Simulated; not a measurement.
We look at the surface energy of the Mo(110) slab, the mean of its two faces. Reaction: 5 Mo (bcc) → cell A.

A: a slab of Mo (bcc, Im-3m) cut along (110), 5 atoms, rhombic cell of 2.74 Å (7.1 Å²), symmetry Cmmm, 8.7 Å thick under 16 Å of vacuum, in-plane vectors held at the crystal's; planes from bottom to top: Mo × 5; all atoms within 0.5 Å of the crystal's sites, so no reconstruction; spin state with PBE: run without spin.

Method: PAW, neutral cells at 0 K with nuclei at rest, on structures from PBE. The program runs with its PAW set soft_1. Other levels take these structures. The lattices are those relaxed with PBE, so at other levels the solids can be strained, which can shift their surface energies either way. No level here includes a dispersion term: those computed with PBE (D3(BJ)) and r2SCAN (D4) are taken off, and the other levels ran without one.

Measured surface energy, not of this face alone: 2.90 J/m² (average face, approximate extrapolation to 0 K; as tabulated in arXiv:mtrl-th/9602003). It is no value for one ideal face, so it sets the scale and ranks no level.

Q: What do the levels (PBE, LDA, PBEsol, RPBE, r2SCAN) give beside the measured value?

A: 
| Level | computed (J/m²) | computed less measured |
|---|---|---|
| PBE | 2.81 | -0.09 |
| LDA | 3.21 | 0.31 |
| PBEsol | 3.11 | 0.21 |
| RPBE | 2.64 | -0.26 |
| r2SCAN | 3.02 | 0.12 |

The levels span 0.57 J/m², from RPBE (2.64) to LDA (3.21).
